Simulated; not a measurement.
Structures of equal composition on the (100) surface of germanium: 1 pair of surface atoms bonded, Ga on one of 2 atoms of the third shell, no caps; 1 pair of surface atoms bonded, Ga on one of 2 surface atoms, no caps; 1 pair of surface atoms bonded, Ga on one of 2 atoms under the surface, no caps. The slabs share one bottom face, and each structure is named by its start. These are constructed structures in small cells; real faces may alloy, dewet or reconstruct in larger ones, and not all known structures of the face are among them. Slabs of 20 Ge and Ga atoms per 2x1 cell, Fermi-Dirac smearing of 0.025 eV. Bottom of the slabs: built like the top, H on every dangling bond, free. Relaxed from the named starts with such symmetry as they have, on meshes of like density; energies extrapolated to zero smearing; no spin-orbit coupling, no U. Spin-polarised runs, if any, are marked in brackets, and their order is one that fits the cell; the others ran without spin. Where a second, spin-polarised start was run, the lower counts.

Level of theory: PBE (plane waves to 420 eV, PAW).

Q: Put the candidates in order of energy per 1x1 cell, lowest first, for PBE.

A: 1 pair of surface atoms bonded, Ga on one of 2 surface atoms, no caps (0.000 eV [spin start, no net moment], no gap over 0.04 eV on the mesh), 1 pair of surface atoms bonded, Ga on one of 2 atoms of the third shell, no caps (0.136 eV [spin start, no net moment], no gap over 0.04 eV on the mesh), 1 pair of surface atoms bonded, Ga on one of 2 atoms under the surface, no caps (0.203 eV [spin start, no net moment], no gap over 0.04 eV on the mesh)
